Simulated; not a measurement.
**Na2S: response to strain**

Consider Na₂S in the anti-fluorite structure (space group Fm-3m, No. 225; a = 6.568 Å). Axes: x, y, z lie along the cube axes.

Strains are applied to the cell and any free atomic positions relax; under biaxial strain the out-of-plane vector relaxes too.

The values are results of PBE, without spin-orbit coupling, not measurements.

```json
[
 {"biaxial strain, plane normal [001], relaxed out of plane (%)": "-3", "out-of-plane strain (%)": "1.82"},
 {"biaxial strain, plane normal [001], relaxed out of plane (%)": "-2.5", "out-of-plane strain (%)": "1.50"},
 {"biaxial strain, plane normal [001], relaxed out of plane (%)": "-2", "out-of-plane strain (%)": "1.19"},
 {"biaxial strain, plane normal [001], relaxed out of plane (%)": "-1.5", "out-of-plane strain (%)": "0.89"},
 {"biaxial strain, plane normal [001], relaxed out of plane (%)": "-1", "out-of-plane strain (%)": "0.59"},
 {"biaxial strain, plane normal [001], relaxed out of plane (%)": "-0.5", "out-of-plane strain (%)": "?"},
 {"biaxial strain, plane normal [001], relaxed out of plane (%)": "0", "out-of-plane strain (%)": "0.00"}
]
```

### Question
Fit ε⊥ = −νε + γε² (strains in %) to the rows shown and predict the withheld row.

### Answer
Least squares on the printed values gives ν = 0.58 (the biaxial Poisson response) and γ = 0.009 (largest residual 0.00 %); this predicts 0.29 %, and the run gives 0.28 %, in agreement.

Stability against distortions was not tested.
